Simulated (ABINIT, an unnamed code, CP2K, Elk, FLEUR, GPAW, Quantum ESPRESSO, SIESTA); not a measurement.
One structure in several programs: the (001) slab of ZrS2 (cut from a parent of space group no. 164; 6 atoms in the cell)

Self-consistent single point, at a second geometry (lattice scaled in the plane by 0.98). First geometry:

```
ZrS2
1.0
    3.66000     0.00000     0.00000
   -1.83000     3.16965     0.00000
    0.00000     0.00000    18.73000
Zr S
2 4
Direct
  0.00000   0.00000   0.34463
  0.00000   0.00000   0.65537
  0.33333   0.66667   0.42232
  0.66667   0.33333   0.26695
  0.33333   0.66667   0.73305
  0.66667   0.33333   0.57768
```

Shared settings, as the unnamed code writes them: kpoints.mp_grid.grid = 5 5 1; scf.occupations.method = gaussian; scf.occupations.width = 0.0073 Ry. Potentials and cutoffs stand in the table.

```tsv
code	model	ΔF from the first geometry (meV/atom)	largest force (eV/Å)	gap on the mesh (eV)	cutoff
unnamed code	PBE, default PAW files	23.3	0.453	0.979	default
CP2K	PBE, GPW, DZVP-MOLOPT-SR-GTH basis, GTH-PBE potentials (GTH_POTENTIALS)	18.3	0.403	0.983	grid 500 Ry
Elk	PBE, all-electron FP-LAPW, Elk's shipped species files, APW+lo basis with extra local orbitals	25.3	–	0.941	rgkmax 7.5
FLEUR	PBE, all-electron FLAPW (FLEUR, film geometry), scalar-relativistic valence	24.0	–	0.983	Kmax 4.6 1/bohr
GPAW	PBE, GPAW PAW datasets PBE (gpaw-data 1.0.1)	21.8	0.421	–	600 eV
Quantum ESPRESSO	PBE, PseudoDojo standard norm-conserving (PBE) pseudopotentials	23.6	0.462	0.974	70 Ry
ABINIT	PBE, PAW (JTH v2.0 PBE PAW)	23.1	0.427	0.977	21 Ha
SIESTA	GGA PBE, numerical atomic orbitals DZP, PseudoDojo PBE standard norm-conserving potentials (rewritten from UPF to PSML)	18.5	0.574	0.776	grid 400 Ry
```

Size of the force on each atom (eV/Å): Sizes of forces hide their directions.

```csv
code,Zr1,Zr2,S3,S4,S5,S6
unnamed code,0.046,0.046,0.347,0.453,0.453,0.347
CP2K,0.015,0.015,0.306,0.403,0.403,0.306
GPAW,0.046,0.046,0.315,0.421,0.421,0.315
Quantum ESPRESSO,0.046,0.046,0.356,0.462,0.462,0.356
ABINIT,0.046,0.046,0.325,0.427,0.427,0.325
SIESTA,0.063,0.063,0.574,0.555,0.555,0.574
```

A dash marks a value that a program does not give, or that is left out as unsure.

No gap is tabulated for GPAW: it is not read from that output, or partly filled or unconverged empty levels leave it unsure.

Gaps are read on the mesh.

On the unnamed code's run: spin polarisation is off, though cut faces can carry moments; a gap of a slab can lie between surface states.

The spread over the programs that give each value: ΔF from the first geometry within 7.0 meV/atom; largest force within 0.171 eV/Å; gap on the mesh within 0.207 eV.

CP2K and SIESTA use small atom-centred bases, whose incompleteness enters pressures, forces and empty levels differently from a plane-wave cutoff. Elk and FLEUR treat all electrons, but the usual bases taken here (sphere radii, linearisation, local orbitals, empty states) were not tested for convergence, so the values are no reference for the others. In the gap, SIESTA (by 0.201) lies more than 0.12 eV from the median of the plane-wave programs. In the force vectors, SIESTA (by 0.238) lies more than 0.08 eV/Å from the median of the plane-wave programs.

The starting cell has typed, rounded lattice constants, without a prior relaxation at this level. The slab is cut from that crystal, and its faces are unrelaxed. For this run, on top of that: lattice scaled in the plane by 0.98.

Keys are those of the unnamed code.
